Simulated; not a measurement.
## Quick settings and what they miss: AlFe (P1, 2 atoms in the cell)

Self-consistent single point.

```xyz
2
Lattice="2.8455 0.0000 0.0000 0.0000 2.8455 0.0000 0.0000 0.0000 2.8455" Properties=species:S:1:pos:R:3 pbc="T T T"
Al     0.0119    -0.0071    -0.0188
Fe     1.4108     1.4299     1.4416
```
Moments meant for the start (each program seeds them in its own way; μB, in the order of the atoms Al Fe): 0.0 4.0.

Method of the run: PBEsol, default PAW files made with PBE (plane waves).

Base settings: basis.ecutwfc = 420 eV; kpoints.mp_grid.grid = 11 11 11; hamiltonian.xc = pbesol; hamiltonian.pseudopotentials = {kind: paw} (the program's default PAW files); magnetization.spin_polarized = true; scf.occupations.method = fermi_dirac; scf.occupations.width = 0.136 eV.

Tight run (finer mesh or higher cutoff; not a proven limit): basis.ecutwfc: 420 eV → 590 eV; kpoints.mp_grid.grid: 11 11 11 → 15 15 15; scf.convergence.dr2_threshold: default (1e-07 eV) → 1e-09 eV. It gave Fermi level (on the code's own zero) 14.47 eV; pressure 0.51 GPa; largest force (vector length) 0.402 eV/Å; size of the cell's spin moment 0.63 μB.

Quick runs, as changes from the base:
- A: the base itself
- B: basis.ecutwfc: 420 eV → 295 eV; kpoints.mp_grid.grid: 11 11 11 → 4 4 4; kpoints.mp_grid.shift: default → 0.5 0.5 0.5
- C: basis.ecutwfc: 420 eV → 335 eV; kpoints.mp_grid.grid: 11 11 11 → 6 6 6

Energies are extrapolated to zero smearing width, which holds to low order in the width alone.

The count of work is k-points × plane waves × bands × iterations; it is no time. 

Pressures in the table are the program's without its Pulay estimate, at a fixed set of plane waves; the tight run's value above holds the estimate.

The starting cell comes from a database of computed structures (which also holds hypothetical and non-ambient phases and stackings), without a prior relaxation at this level. Its atoms were displaced at random from the sites of space group no. 221. The moments shrank to a small part of their start, a low-spin state that need not be the lowest.

```tsv
run	energy less tight (meV/atom)	pressure less tight (GPa)	largest miss in a force vector (eV/Å)	size of the net moment less tight (μB/atom)	count of work / tight
A	1.9	-0.06	0.000	0.00	0.23
B	355.7	-29.94	0.021	0.17	0.0054
C	47.4	-7.17	0.007	0.00	0.028
```

Among the runs at the tight run's level, the energy misses run from 1.9 to 355.7 meV/atom.

Left out of this page: 3 runs of the series outside the window shown, repeating another row's setting, or not comparable.

Keys are those of the program.
